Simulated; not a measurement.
An input (plane-wave PAW DFT at the PBE level (420 eV), no spin-orbit coupling):

Input:
```yaml
crystal:
  lattice:
    - [4.1506672338, 0, 0]
    - [0, 4.1506672338, 0]
    - [2.0753336169, -2.0753336169, 3.0261864262]
  atoms:
    - { symbol: S, position: [0.25, 0.25, 0.5] }
    - { symbol: Hg, position: [0, 0, 0] }
basis: { ecutwfc: 420, ecutrho_ratio: 4, xc_grid: 2, fft_grid_basis: typed }
kpoints: { mp_grid: { grid: [10, 10, 10] } }
hamiltonian:
  xc: pbe
  dispersion: none
  pseudopotentials: { kind: paw }
scf: { occupations: { method: fermi_dirac, width: 0.05 } }
relax: { f_tol: 0.005, max_steps: 50, cell: { stress_tol: 0.01, fix: [a, b, gamma] } }
output: { forces: true, stress: true }
checkpoint: { write: state.ck, write_every: 1000 }
```

Problem. Which symmetry and how many k-points will the program report, and about how many plane waves at Γ?

Solution. Space group I-4m2 (ITA 119) with 8 operations, k-points 102 of 1000, and 1007 plane waves at Γ.

Problem. And the final pressure?

Solution. 0.57 GPa (compression positive).

The mesh was chosen for an insulator and is coarse for the gapless case. The cells carry an imposed strain or load. Stability against distortions was not tested. The final runs are not spin-polarised. The cell was made from HgS in the zinc blende structure (space group F-43m, No. 216) by this change: biaxial strain −2.03 %, plane normal [001], relaxed out of plane.
